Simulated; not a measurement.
## Convergence test for InS (Pnnm, 8 atoms in the cell)

```
InS
1.0
    4.61989     0.00000     0.00000
    0.00000    10.45410     0.00000
    0.00000     0.00000     3.88176
In S
4 4
Cartesian
  1.72899   6.47464   1.94088
  2.89090   3.97946   1.94088
  4.03894   9.20651   0.00000
  0.58095   1.24759   0.00000
  2.48878   8.83393   1.94088
  2.13111   1.62018   1.94088
  0.17884   6.84723   0.00000
  4.44106   3.60687   0.00000
```

Level of theory: PBE0, default PAW files made with PBE (plane waves).

The starting cell comes from a database of computed structures (which also holds hypothetical and non-ambient phases and stackings), without a prior relaxation at this level. Its lattice was rescaled by a random factor within 2.5 % of one. In the base run, with a pressure of about 4 GPa the cell is away from its equilibrium volume at this level. The program's pressure includes its estimate of the finite-basis (Pulay) stress.

Held fixed: basis.ecutwfc = 420 eV; hamiltonian.xc = pbe0; hamiltonian.pseudopotentials = {kind: paw} (the program's default PAW files); scf.occupations.method = fixed.

ΔF is the free energy per atom less that of the last row (4 2 5).

The series runs over kpoints.mp_grid.grid = 2 1 2; 2 1 3; 3 1 3; 3 2 3; 4 2 5.

Task: From which setting on does the gap on the mesh stay within 0.02 eV of the last one?

Result: Only the last setting itself: the one before it still differs by 0.23 eV, so the series does not show convergence to this tolerance.

Task: From which setting on does the largest force stay within 0.02 eV/Å of the last one?

Result: From kpoints.mp_grid.grid = 3 2 3 on; the one before it is off by 0.19 eV/Å. Only the last setting checks this, so the series should go further.

```csv
kpoints.mp_grid.grid,ΔF (meV/atom),pressure (GPa),largest force (eV/Å),gap on the mesh (eV),k-points,iterations
2 1 2,26.1,3.99,0.330,3.783,4,16
2 1 3,-37.3,3.45,0.381,3.764,4,15
3 1 3,-29.7,3.62,0.416,3.327,4,16
3 2 3,11.6,3.75,0.233,3.279,8,15
4 2 5,0.00,3.63,0.225,3.506,18,15
```

The gap is read on the k-point mesh of the run and can differ from the gap over the whole zone at this level.

Keys are those of the program.
